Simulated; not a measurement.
## A computed series for ScF3: pressure series

Start from ScF3 in the ReO3 type structure (space group Pm-3m, No. 221; a = 4.020 Å).

The cell is relaxed at each pressure within the cubic Pm-3m symmetry, which fixes the atoms' fractional positions and keeps the ScF6 octahedra from tilting.

The values are results of plane-wave PAW DFT at the PBEsol level (unnamed code 420 eV), scalar-relativistic without spin-orbit coupling, not measurements.

```csv
pressure (GPa),volume per atom (Å³/atom)
-2,16.602
-1,16.418
0,16.247
1.5,16.004
3,?
5,15.505
7.5,15.193
10,14.911
```

Task: Fit the third-order Birch–Murnaghan form P(V) = (3B₀/2)[(V₀/V)^(7/3) − (V₀/V)^(5/3)]·[1 + (3/4)(B₀′ − 4)((V₀/V)^(2/3) − 1)] (squares taken in P) to the rows shown and predict the withheld row.

Result: Least squares on the printed values gives V₀ = 16.246 Å³/atom, B₀ = 96.8 GPa, B₀′ = 4.3; this predicts 15.780 Å³/atom, and the run gives 15.780 Å³/atom, in agreement.

Load acts here only through the cubic cell's change of volume. Whether these cells are dynamically stable was not tested. Competing high-pressure phases were not computed; real ScF3 turns rhombohedral under modest pressure as its octahedra tilt, so the fit describes the cubic phase only. The base started in R32 and relaxed to Pm-3m at this level. The final runs are not spin-polarised.
